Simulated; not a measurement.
Effect of P = 0.3 GPa on LaCoO₃

Take LaCoO3 (orthorhombic Imma cell of 10 atoms, not the rhombohedral R-3c phase of the real material; ferromagnetic) as the base.

Perturbation: a hydrostatic pressure of 0.3 GPa.

Calculations: PBEsol (plane waves to 420 eV, PAW, no spin-orbit coupling). Settings: 8×8×8 k-points, 0.05 eV Fermi–Dirac smearing.

The density goes up by 0.01 g/cm³ (7.50 g/cm³ → 7.51 g/cm³) and the shortest interatomic distance is nearly the same (1.915 Å → 1.914 Å). The enthalpy H = E + PV relative to the base's energy is +0.02 eV/atom and the band gap is still zero. The magnetic state remains ferromagnetic and the largest site moment is still 1.0 μB.

Final structure:

```
CELL_PARAMETERS angstrom
      4.61393    -2.71012    -0.00016
      4.61393     2.71012    -0.00016
     -3.07077     0.00000     4.34874
ATOMIC_POSITIONS crystal
  La 0.24685 0.75315 0.75000
  La 0.75315 0.24685 0.25000
  Co 0.00000 0.50000 0.00000
  Co 0.50000 0.00000 0.50000
  O  0.31206 0.68794 0.25000
  O  0.68794 0.31206 0.75000
  O  0.21615 0.21628 0.71615
  O  0.78385 0.78372 0.28385
  O  0.78372 0.78385 0.78385
  O  0.21628 0.21615 0.21615
```

The k-mesh was thinned below the usual density for a cell of low symmetry. Relaxations keep the symmetry of their start, so a distortion to a lower symmetry or another phase is not found. No Hubbard U is applied, and the spin state is the run's own (LaCoO3 ferromagnetic); the real material is a non-magnetic insulator with low-spin Co³⁺ at low temperature, so the metallic ferromagnet here is not its ground state.

The program is a code for electronic structure.
